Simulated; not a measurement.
Data:

```xyz
2
Lattice="0.0000 2.1104 2.2246 2.1104 0.0000 2.2246 2.1104 2.1104 0.0000" Properties=species:S:1:pos:R:3 pbc="T T T"
Si     0.0000     0.0000     0.0000
C      1.0552     1.0552     1.1123
```

Method: PBE with spin-orbit coupling, rigid bands (plane waves, PAW). Condition of this run: biaxial stress in (001) of 15 GPa (compression positive) (the target of the relaxation). How the cell was made: cell and atoms relaxed with PBEsol, then loaded as said.

**Question.** Predict the electron conductivity mass (n e² τ/σ) at 300 K, by direction if it differs.

**Answer.** 0.33 (x), 0.33 (y), 0.25 (z) mₑ.

**Question.** Predict the hole conductivity mass (n e² τ/σ) at 300 K, by direction if it differs.

**Answer.** 0.52 (x), 0.52 (y), 0.72 (z) mₑ.

**Question.** And the band gap?

**Answer.** 1.03 eV at this level; semilocal functionals usually fall short of the measured gap.

Rigid bands, one relaxation time for all states, no polarons. Geometry: cell and atoms relaxed with PBEsol.
